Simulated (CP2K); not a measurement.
Worked example: self-consistent single point of ZnTe (F-43m, 8 atoms in the cell) in CP2K.

Method: PBE, GPW, DZVP-MOLOPT-SR-GTH basis, GTH-PBE potentials (GTH_POTENTIALS) (CP2K).

The change in words: 2 x 2 x 1 supercell, mesh divided to match; ADDED_MOS: 4 → 12; KPOINTS/SCHEME: MONKHORST-PACK 8 8 8 → MONKHORST-PACK 4 4 8. Reference geometry:
```
ZnTe
1.0
    4.34376     0.00000     0.00000
    2.17188     3.76181     0.00000
    2.17188     1.25394     3.54667
Zn Te
1 1
Direct
  0.50000   0.50000   0.50000
  0.25000   0.25000   0.25000
```

Reference input (self-consistent single point, DFT PBE, GPW, DZVP-MOLOPT-SR-GTH basis, GTH-PBE potentials (GTH_POTENTIALS)): CUTOFF = 600 Ry; REL_CUTOFF = 50 Ry; KPOINTS/SCHEME = MONKHORST-PACK 8 8 8; GAMMA_CENTERED = T; XC_FUNCTIONAL = PBE; Zn/BASIS_SET = DZVP-MOLOPT-SR-GTH; Zn/POTENTIAL = GTH-PBE-q12; Te/BASIS_SET = DZVP-MOLOPT-SR-GTH; Te/POTENTIAL = GTH-PBE-q6; METHOD = GPW; EPS_DEFAULT = 1e-10; NGRIDS = 5. This run's input differs from it in these lines:

```diff
@@ -24,3 +24,3 @@
       MAX_SCF 100
-      ADDED_MOS 4
+      ADDED_MOS 12
       &DIAGONALIZATION
@@ -36,3 +36,3 @@
     &KPOINTS
-      SCHEME MONKHORST-PACK 8 8 8
+      SCHEME MONKHORST-PACK 4 4 8
       GAMMA_CENTERED T
@@ -60,4 +60,4 @@
     &CELL
-      A 4.34376300 0.00000000 0.00000000
-      B 2.17188100 3.76180900 0.00000000
+      A 8.68752500 0.00000000 0.00000000
+      B 4.34376300 7.52361800 0.00000000
       C 2.17188100 1.25393600 3.54666700
@@ -67,3 +67,9 @@
       Zn       4.34376250     2.50787250     1.77333350
+      Zn       6.51564400     6.26968150     1.77333350
+      Zn       8.68752500     2.50787250     1.77333350
+      Zn      10.85940650     6.26968150     1.77333350
       Te       2.17188125     1.25393625     0.88666675
+      Te       4.34376275     5.01574525     0.88666675
+      Te       6.51564375     1.25393625     0.88666675
+      Te       8.68752525     5.01574525     0.88666675
     &END COORD
```

Output (repeated stretches shortened):

```
 SCF WAVEFUNCTION OPTIMIZATION

  Step     Update method      Time    Convergence         Total energy    Change
     1 NoMix/Diag. 0.30E+00      -     1.45809742      -275.2583909773 -2.75E+02
     2 Broy./Diag. 0.30E+00      -     0.03669985      -275.4937793177 -2.35E-01
     3 Broy./Diag. 0.30E+00      -     0.05407553      -274.9784113449  5.15E-01
     4 Broy./Diag. 0.30E+00      -     0.02169297      -274.7810809097  1.97E-01
     5 Broy./Diag. 0.30E+00      -     0.00168831      -274.8978447481 -1.17E-01
     6 Broy./Diag. 0.30E+00      -     0.00218414      -274.9075806601 -9.74E-03
     7 Broy./Diag. 0.30E+00      -     0.00012449      -274.8935943259  1.40E-02
     8 Broy./Diag. 0.30E+00      -     0.00028425      -274.8903393011  3.26E-03
     9 Broy./Diag. 0.30E+00      -     0.00004012      -274.8924993670 -2.16E-03
    10 Broy./Diag. 0.30E+00      -     0.00006215      -274.8941853610 -1.69E-03
    11 Broy./Diag. 0.30E+00      -     0.00000098      -274.8943992813 -2.14E-04
  *** SCF run converged in    11 steps ***

  Overlap energy of the core charge distribution:               0.00000001408432
  Self energy of the core charge distribution:               -389.24752444461058
  Core Hamiltonian energy:                                    116.16026702073111
  Hartree energy:                                              41.47874040030153
  Exchange-correlation energy:                                -43.28588227185180

  Total energy:                                              -274.89439928134539

 ENERGY| Total FORCE_EVAL ( QS ) energy [hartree]           -274.894386408788250

 FORCES| Atomic forces [hartree/bohr]
 FORCES|   Atom     x               y               z               |f|
 FORCES|      1  1.30077741E-04  7.51152341E-05 -1.78875009E-04   2.33578222E-04
   [... lines left out ...]

 STRESS| Analytical stress tensor [bar]
 STRESS|                        x                   y                   z
 STRESS|      x        1.48873868420E+04   6.02006506810E+00   1.31283917220E+00
 STRESS|      y        6.02006506810E+00   1.48803468491E+04   7.82355643705E-01
 STRESS|      z        1.31283917220E+00   7.82355643705E-01   1.48743487340E+04
 STRESS| 1/3 Trace                                             1.48806941417E+04
```

The run converged in 11 iterations. Against the reference run the free energy is nearly the same (within 1 meV/atom), the pressure stays at 1.49 GPa, the largest force goes from 0.000 to 0.013 eV/Å and the gap on the mesh stays at 1.251 eV. The supercell describes the same crystal, in which symmetry makes every force zero, so the 0.013 eV/Å is a numerical error of this run and no real force on the atoms.

The starting cell comes from a database of computed structures (which also holds hypothetical and non-ambient phases and stackings), without a prior relaxation at this level. Its lattice was rescaled by a random factor within 2.5 % of one. Spin-orbit coupling is off. Values carry the incompleteness of an atom-centred basis.

Cost on one core of a shared machine: roughly 3 min.
